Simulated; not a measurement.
We look at the energy of one form of SiS2 over another. The value is E(A) − E(B), in meV per atom.

A: SiS2 (I-42d), 6 atoms in the cell; this is a cell whose start was taken from, or built on, an entry of a structure database, and that this text hasn't matched to a measured one, k-point mesh 8×8×8 on the run's own vectors.
```xyz
6
Lattice="5.3963 0.0000 0.0000 0.0000 5.3963 0.0000 -2.6982 -2.6982 4.3829" Properties=species:S:1:pos:R:3 pbc="T T T"
Si     0.0000     2.6982     2.1915
Si     0.0000     0.0000     0.0000
S      1.3491     1.4450     3.2872
S      4.1432     1.3491     1.0957
S     -1.3491    -1.4450     3.2872
S      1.2532     4.0473     1.0957
```

B: SiS2 (Ibam), 6 atoms in the cell, k-point mesh 8×8×8 on the run's own vectors.
```xyz
6
Lattice="0.0000 0.0000 5.5267 5.4217 0.0000 0.0000 -2.7109 4.7677 -2.7633" Properties=species:S:1:pos:R:3 pbc="T T T"
Si     2.7109     4.7677     1.3817
Si     0.0000     0.0000     1.3817
S      1.1758     1.1378     0.0000
S      1.5351     3.6300     2.7633
S     -1.5351     3.6300     0.0000
S      4.2459     1.1378     2.7633
```

All numbers come from an electronic-structure code, plane waves with PAW, its PAW set soft_1, cutoff 420 eV, 500 eV for r2SCAN. The structures are at rest with PBE+D3(BJ); other levels are single points on them. HSE06 runs on coarser k-point meshes, mended by the PBE difference between the two meshes. Neutral cells; Fermi-Dirac smearing of at most 0.05 eV in the solids, energies taken to zero width. The lattices are those relaxed with PBE+D3(BJ), so at other levels the solids can be strained, which adds to the spread. A dispersion term (D3(BJ), or D4 for r2SCAN) was computed beside these levels and is taken off wherever the name lacks it. Static lattices, no vibrational contributions. Cells are local rest points, mostly with their start's symmetry.

Levels: PBE, PBE+D3(BJ), LDA, r2SCAN, r2SCAN+D4, HSE06.

Problem. Which lies lower at each level?

Solution. SiS2 (Ibam) (B): PBE (33), r2SCAN (17), r2SCAN+D4 (4), HSE06 (36); SiS2 (I-42d) (A): PBE+D3(BJ) (-4), LDA (-16) (values in meV/atom; within 2 meV/atom of zero counts as too close to call). The levels shown span 52 meV/atom, from LDA (-16) to HSE06 (36). They disagree on the sign.
